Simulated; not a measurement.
For CaV2O6 (C2/m, No. 12), PBEsol (PAW) gives:

| Property | Result |
|---|---|
| volume per atom | 14.72 Å³/atom |
| enthalpy of formation | -2.654 eV/atom |

What does r²SCAN-D4 (plane waves, PAW) give for the same quantities?


- equilibrium volume per atom: 13.73 Å³/atom (decreases by 6.7 %)
- formation enthalpy: -2.847 eV/atom (moves by -0.193 eV/atom)

Changes are worked out from the printed values.

Unless a cell is named, each level is at its own relaxed cell (PBEsol 14.72, r²SCAN-D4 13.73 Å³/atom).

The crystal itself was run without spin with PBEsol, r²SCAN-D4.

Caveats: the relaxation could not lower the start's symmetry, so the cell can be a saddle point above a distorted one (PBEsol, r²SCAN-D4). In the r²SCAN-D4 structure an interatomic distance lies near a switch of the dispersion term, which can move the relaxed cell. The program's density-functional and Hartree–Fock values are scalar-relativistic unless marked +SOC, with PAW data made under PBE.
